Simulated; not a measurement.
Input:

End structure of one O on a slab of composition ZrC (8 atoms a cell, 7.1 Å from the lowest to the highest atom), built from the crystal ZrC of space group 225, at the in-plane lattice given, started with O 1.9 Å from Zr:

```xyz
9
Lattice="3.3325 0.0000 0.0000 -3.3325 3.3325 0.0000 0.0000 0.0000 26.0000" Properties=species:S:1:pos:R:3 pbc="T T T"
C      0.0000     0.0000     8.0000
C     -1.6663     1.6663    10.3564
C     -0.0068     0.0002    12.7050
C     -1.7108     1.6647    14.9446
Zr     0.0000     0.0000    10.3564
Zr    -1.6663     1.6663     8.0000
Zr    -0.0609    -0.0001    14.9977
Zr    -1.6693     1.6655    12.6886
O     -1.0429     1.6679    16.1812
```

Slab: 9 atoms; k 12x9x1, smearing 0.1 eV, dipole-corrected; 4 atoms held, the rest relaxed; no symmetry held; no spin, no spin-orbit, no U, no dispersion correction.

A negative energy means that adsorption releases energy.

What is the computed work function of the top face (PBE)?

4.39 eV

Estimate the adsorption energy against ½ O2(g) that PBE returns for this input.

-2.79 eV

What is the computed change of the work function (PBE)?

0.47 eV
